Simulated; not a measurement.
Start of a relaxation of Co, three planes-slab on fcc Rh, six planes-slab (a run towards one local minimum of the spacing) (facing Co atop Rh, held by symmetry; layers strained to one cell; started ferromagnetic):

```yaml
crystal:
  lattice:
    - [2.66548, 0.00000, 0.00000]
    - [-1.33274, 2.30838, 0.00000]
    - [0.00000, 0.00000, 35.39400]
  atoms:
    - { symbol: Rh, position: [0.33333, 0.66667, 0.25428] }
    - { symbol: Rh, position: [0.66667, 0.33333, 0.31634] }
    - { symbol: Rh, position: [0.00000, 0.00000, 0.37839] }
    - { symbol: Rh, position: [0.33333, 0.66667, 0.44045] }
    - { symbol: Rh, position: [0.66667, 0.33333, 0.50250] }
    - { symbol: Rh, position: [0.00000, 0.00000, 0.56456] }
    - { symbol: Co, position: [0.00000, 0.00000, 0.63271], spin: 1.7 }
    - { symbol: Co, position: [0.33333, 0.66667, 0.68921], spin: 1.7 }
    - { symbol: Co, position: [0.00000, 0.00000, 0.74572], spin: 1.7 }
```

All values below come from PBE+D3(BJ) (plane waves to 420 eV, PAW). Scalar-relativistic, without spin–orbit coupling; the geometry lies near a switch of the D3 term's coordination numbers. Its k-point mesh 18×18×1, Fermi–Dirac width 0.05 eV. A dipole correction is on.

Held fixed: the whole cell; x and y of atoms 8, 9 are held; free forces relaxed under 0.012 eV/Å.

Problem. What does it relax into, and how much energy is released?

Solution. The energy falls by 0.057 eV, and the end has space group P3m1, which the start had and the run cannot lower; the largest move of an atom within the cell is 0.254 Å (Co9).

```yaml
crystal:
  lattice:
    - [2.66548, 0.00000, 0.00000]
    - [-1.33274, 2.30838, 0.00000]
    - [0.00000, 0.00000, 35.39400]
  atoms:
    - { symbol: Rh, position: [0.33333, 0.66667, 0.25653] }
    - { symbol: Rh, position: [0.66667, 0.33333, 0.31801] }
    - { symbol: Rh, position: [0.00000, 0.00000, 0.37972] }
    - { symbol: Rh, position: [0.33333, 0.66667, 0.44204] }
    - { symbol: Rh, position: [0.66667, 0.33333, 0.50427] }
    - { symbol: Rh, position: [0.00000, 0.00000, 0.56595] }
    - { symbol: Co, position: [0.00000, 0.00000, 0.63280], spin: 1.7 }
    - { symbol: Co, position: [0.33333, 0.66667, 0.68629], spin: 1.7 }
    - { symbol: Co, position: [0.00000, 0.00000, 0.73855], spin: 1.7 }
```
